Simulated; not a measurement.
# HfSiO4 (I4_1/amd): the defect O interstitial started as a split pair with O

Level of theory: PBE, PAW (plane waves to 420 eV). Cell: 96 sites, √2×√2×2 of the conventional tetragonal cell; final energies on a 2×2×2 shifted mesh. Site at the start: split with O. Charged cells carry a point-charge image correction with potential alignment at far atoms. Dielectric constants: PBE linear response of the host. Host gap at this level: 5.31 eV. A cell of this size leaves errors of a few tenths of an eV. PBE underestimates the host's gap, which shifts levels and can delocalise carriers. Spin–orbit coupling is left out. Each state is the lowest found from its start.

Formation energies E_f are given with the Fermi level at the valence-band maximum. Chemical conditions: Hf-rich (Δμ(O) = -4.22 eV, bounded by monoclinic HfO2; only phases computed here count, gases as isolated molecules at 0 K); O-rich (Δμ(O) = 0.00 eV, bounded by monoclinic HfO2; only phases computed here count, gases as isolated molecules at 0 K); Si-rich (Δμ(O) = -4.22 eV, bounded by monoclinic HfO2; only phases computed here count, gases as isolated molecules at 0 K). Reference phases: O: O2 molecule in a box.

The name describes the start; the neighbours show where the atoms ended.

Charges from +1 to −1 were run; −2, the usual charge of an oxide ion, was not, and could lie lower over much of the gap, so that −1 may never be the stable charge.

```tsv
charge	moment (μB)	largest move off a lattice site (Å)	neighbours of the last O atom of the defect at the end (Å)	image correction with alignment (eV)	E_f, Hf-rich (eV)	E_f, O-rich (eV)	E_f, Si-rich (eV)	above the lowest spin state (eV)
+1†	1.0	0.29	O 1.40, Hf 2.18, Si 2.34, O 2.42, O 2.47	0.23	–	–	–	0.00
0	not spin-polarised	0.21	O 1.52, Si 1.97, Hf 2.22, O 2.33, Hf 2.35, O 2.44, O 2.47	0.00	6.83	2.61	6.83	0.00
0	0.0	0.21	O 1.52, Si 1.96, Hf 2.23, O 2.33, Hf 2.36, O 2.44, O 2.47	0.00	6.83	2.61	6.83	0.00
−1	1.0	0.34	Si 1.82, O 1.97, Hf 2.18, Hf 2.30, O 2.33, O 2.45, O 2.49	0.03	8.92	4.69	8.92	0.00
```

† Not settled in this cell, so no level is given: charge +1: level within 0.1 eV of a band edge or past it.

Starting moments that weren't kept: charge 0 began with 2 μB and ended with 0.0.

Transition levels above the valence-band maximum: ε(0/−1) = 2.08 eV. On the lower envelope of the bound states that were run, inside the gap: (0/−1) at 2.08 eV.

Flagged in the runs: a host whose relaxation on this sampling wasn't shown to rest, a strain field that reaches the edge of the cell.
